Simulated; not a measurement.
Base system: KMgF$_{3}$ in the cubic perovskite structure (space group Pm-3m, No. 221).

```
KMgF3
1.0
    3.99133     0.00000     0.00000
    0.00000     3.99133     0.00000
    0.00000     0.00000     3.99133
K Mg F
1 1 3
Direct
  0.00000   0.00000   0.00000
  0.50000   0.50000   0.50000
  0.50000   0.00000   0.50000
  0.00000   0.50000   0.50000
  0.50000   0.50000   0.00000
```

Cartesian axes are those of the cell as printed.

Computed with Kohn–Sham DFT with the PBEsol functional, run with PAW and 420 eV plane waves, no SOC.

It is then changed as follows: a pure shear with ε_xy = ε_yx = 0.0200; the atoms relax in the strained cell.

Problem. Predict the stress tensor and what it implies for the stiffness.

Solution. Stress of the strained cell less that of the base (GPa, compression positive):
```
   0.07   -1.82    0.00
  -1.82    0.07    0.00
   0.00    0.00    0.02
```

Then −Δσ/γ with γ = 2ε = 0.0400 gives secant stiffness values (nonlinear terms included at this strain): C66 ≈ 45 GPa.

Stability against distortions was not tested.
